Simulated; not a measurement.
Start of a relaxation of Sc-slab on WSe2 (a run towards one local minimum of the spacing) (WSe2 trigonal-prismatic (1H); facing atoms over hollows or bridges; layers strained to one cell):

```yaml
crystal:
  lattice:
    - [3.28548, 0.00000, 0.00000]
    - [-1.64274, 2.84531, 0.00000]
    - [0.00000, 0.00000, 31.91000]
  atoms:
    - { symbol: Se, position: [0.66667, 0.33333, 0.28204] }
    - { symbol: W, position: [0.33333, 0.66667, 0.33469] }
    - { symbol: Se, position: [0.66667, 0.33333, 0.38734] }
    - { symbol: Sc, position: [0.00000, 0.00000, 0.47822] }
    - { symbol: Sc, position: [0.33333, 0.66667, 0.55813] }
    - { symbol: Sc, position: [0.00000, 0.00000, 0.63804] }
    - { symbol: Sc, position: [0.33333, 0.66667, 0.71796] }
```

Calculation: PBE+D3(BJ) (plane waves to 420 eV, PAW). Spin–orbit coupling is left out. Its k-point mesh 15×15×1, Fermi–Dirac width 0.05 eV. A dipole correction is on.

Held fixed: the whole cell; x and y of atoms 6, 7 are held; free forces relaxed under 0.012 eV/Å.

Task: What does it relax into, and how much energy is released?

Result: The energy falls by 0.212 eV, and the end has space group P3m1, which the start had and the run cannot lower; the largest move of an atom within the cell is 0.427 Å (Se3).

```yaml
crystal:
  lattice:
    - [3.28548, 0.00000, 0.00000]
    - [-1.64274, 2.84531, 0.00000]
    - [0.00000, 0.00000, 31.91000]
  atoms:
    - { symbol: Se, position: [0.66667, 0.33333, 0.29241] }
    - { symbol: W, position: [0.33333, 0.66667, 0.34504] }
    - { symbol: Se, position: [0.66667, 0.33333, 0.40072] }
    - { symbol: Sc, position: [0.00000, 0.00000, 0.47262] }
    - { symbol: Sc, position: [0.33333, 0.66667, 0.54890] }
    - { symbol: Sc, position: [0.00000, 0.00000, 0.62931] }
    - { symbol: Sc, position: [0.33333, 0.66667, 0.70742] }
```
